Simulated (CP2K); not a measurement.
# A short convergence ladder for TlGeCl3 (Cm, 5 atoms in the cell)

```
TlGeCl3
1.0
    5.30146     0.00000     0.00000
    0.07754     5.30090     0.00000
   -0.07151    -0.07047     5.29437
Tl Ge Cl
1 1 3
Cartesian
  5.24945   5.17323   5.24661
  2.54653   2.50955   2.81946
  0.10726   2.59747   2.76954
  2.59876   0.06926   2.76954
  2.63523   2.59696   5.26467
```

Base method: LDA (Pade form), GPW, DZVP-MOLOPT-SR-GTH basis, GTH-PADE potentials (GTH_POTENTIALS) (CP2K).

Base settings: CUTOFF = 500 Ry; REL_CUTOFF = 60 Ry; KPOINTS/SCHEME = MONKHORST-PACK 2 2 2; GAMMA_CENTERED = T; XC_FUNCTIONAL = PADE; Tl/BASIS_SET = DZVP-MOLOPT-SR-GTH; Tl/POTENTIAL = GTH-PADE-q13; Ge/BASIS_SET = DZVP-MOLOPT-SR-GTH; Ge/POTENTIAL = GTH-PADE-q4; Cl/BASIS_SET = DZVP-MOLOPT-SR-GTH.

**The size of the supercell around a displaced atom**

On TlGeCl₃ (Cm, 5 atoms in the cell), and larger cells.

In this ladder: SMEAR/METHOD = FERMI_DIRAC; ELECTRONIC_TEMPERATURE = 580.23 K.

Steps: 1 x 1 x 1 supercell, one Cl atom moved by 0.02 angstrom along z; 2 x 1 x 1 supercell, one Cl atom moved by 0.02 angstrom along z; then the same in 2 x 2 x 1 and 2 x 2 x 2 supercells, with the mesh thinned in proportion.

Only quantities that move along the ladder and can be compared are tabulated.

| atoms | largest change of a force by the displacement (eV/Å) |
|---|---|
| 5 | 0.0167 |
| 10 | 0.0155 |
| 20 | 0.0112 |
| 40 | 0.0095 |

Smallest size that holds the largest change of a force by the displacement within 0.005 eV/Å of the last step, with all finer ones: 20; the step before is off by 0.0060 eV/Å. This tolerance is loose, about half of the change itself, so the ladder doesn't show that the response is converged.

On the base run: the starting cell comes from a database of computed structures (which also holds hypothetical and non-ambient phases and stackings), without a prior relaxation at this level. Its lattice was rescaled by up to half a per cent. Values carry the incompleteness of an atom-centred basis.
